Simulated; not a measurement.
Band offsets of Ge less Si at a (001) junction, both in the diamond structure, with Si stretched in the plane to the PBE lattice of Ge, plain interfaces, from a 6/6 superlattice relaxed at PBE. Every level ran on that geometry; hybrids on coarser meshes. PBE makes the lattice of Ge too long, which overstretches Si and narrows the gaps of both layers. A type III line-up here can come from that: strained Si on Ge is known as type II (staggered).

Levels used, each named beside its values: PBE (plane waves to 420 eV, PAW); HSE06 (plane waves to 420 eV, PAW); HSE06 with spin-orbit coupling (plane waves to 420 eV, PAW). Geometries and values that name no level are of the first. Values not marked SOC have no spin–orbit coupling; PBE gaps are too small against experiment. Its k-point mesh 8×8×1, Fermi–Dirac width 0.01 eV. HSE06 ran on meshes of its own (5×5×4, 4×4×1, 4×4×3); its edges and gaps are taken over the mesh and over extra points off it, mostly where PBE has its edges.

```tsv
level	valence offset (eV)	conduction offset (eV)	alignment
HSE06	+0.34	+0.32	–
HSE06+SOC	+0.42	+0.34	type III
```

### Question
Why is there no PBE row?

### Answer
PBE closes the gap, or all but closes it, in a layer or in the superlattice, so band counts don't tell its edges and its line-up can't be trusted.
